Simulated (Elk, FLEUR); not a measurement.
## Code comparison for Tb₃Te (I4/mmm, 4 atoms in the cell)

Self-consistent single point.

```
Tb3Te
1.0
   -2.29336     2.29336     5.19057
    2.29336    -2.29336     5.19057
    2.29336     2.29336    -5.19057
Tb Te
3 1
Direct
  0.75000   0.25000   0.50000
  0.25000   0.75000   0.50000
  0.50000   0.50000   0.00000
  0.00000   0.00000   0.00000
```
Moments meant for the start (each program seeds them in its own way; μB, in the order of the atoms Tb Tb Tb Te): 6.0 6.0 6.0 0.0.

All programs got the same cell, k-point mesh and kind of occupations; FLEUR started from 5.0 μB on Tb, Elk from local magnetic fields on the Tb atoms (in FLEUR's words: jspins = 2; fermiSmearingEnergy = 0.00367493 Htr; mesh (inpgen div1-3) = 5 5 5); potentials, basis and cutoffs are each program's usual ones.

```csv
code,model,size of the net moment (μB/atom),cutoff
FLEUR,"LDA (Perdew-Zunger), all-electron FLAPW (FLEUR), scalar-relativistic valence",4.41,Kmax 3.8 1/bohr
Elk,"LDA (PW92), all-electron FP-LAPW, Elk's shipped species files, APW+lo basis with extra local orbitals",4.43,rgkmax 7.5
```

The spread over the programs that give each value: size of the net moment within 0.02 μB/atom.

The starting cell comes from a database of computed structures (which also holds hypothetical and non-ambient phases and stackings), without a prior relaxation at this level. Its lattice was rescaled by a random factor within 2.5 % of one. On FLEUR's run: Spin-orbit coupling is off. The magnetic order is the one reached from the typed start; others were not searched systematically. With U or open f shells several self-consistent states can exist. The f electrons are in the valence without U or exact exchange, which can misplace them near the Fermi level. Spin-orbit terms, which matter for f shells, are left out. Values depend on the basis (sphere radii, cutoffs, local orbitals), which need not be converged.

Why do the programs differ, and what cannot be compared?

Differences of this kind can come from the potentials, where these differ, and from what each basis and cutoff leave unconverged. The zero of total energies and Fermi levels follows the potentials and each program's conventions, so they are not compared here. FLEUR and Elk treat all electrons, but the usual bases taken here (sphere radii, linearisation, local orbitals, empty states) were not tested for convergence, so the values are no reference for the others. Site moments depend on each program's spheres or projections; the total moment of the cell does not.

Left out of this page: unnamed code (with a known weakness of the program); Quantum ESPRESSO (stopped by limits of time or memory); GPAW (failed or unconverged).
